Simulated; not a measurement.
The parent structure is TiO$_{2}$ in the anatase structure (space group I4_1/amd, No. 141).

```
CELL_PARAMETERS angstrom
     -1.88489     1.88489     4.77584
      1.88489    -1.88489     4.77584
      1.88489     1.88489    -4.77584
ATOMIC_POSITIONS crystal
  Ti 0.75000 0.25000 0.50000
  Ti 0.00000 0.00000 0.00000
  O  0.54247 0.04247 0.50000
  O  0.79247 0.79247 0.00000
  O  0.20753 0.20753 0.00000
  O  0.95753 0.45753 0.50000
```

Cartesian axes are those of the cell as printed.

Level of theory: Kohn–Sham DFT with the PBEsol functional, run with PAW and 420 eV plane waves, without spin-orbit coupling.

Strains are applied to the cell and any free atomic positions relax.

One change was made to it. Results:

The shortest interatomic distance decreases by 0.4 pm, from 192.8 pm to 192.4 pm; the energy grows by 1.8 meV/atom; the pressure (mean of the normal stresses, compression positive) goes from zero to -0.09 GPa.

Which of these changes matches the shifts?
A. tensor shear ε_xz = +0.67 %
B. tensor shear ε_xz = +1.67 %
C. tensor shear ε_xz = +0.33 %

B, tensor shear ε_xz = +1.67 %. For comparison, the energy relative to the base in the other runs: tensor shear ε_xz = +0.67 % gives +0.3 meV/atom; tensor shear ε_xz = +0.33 % gives +0.1 meV/atom.

No phonon test of stability was made. The final runs are not spin-polarised.
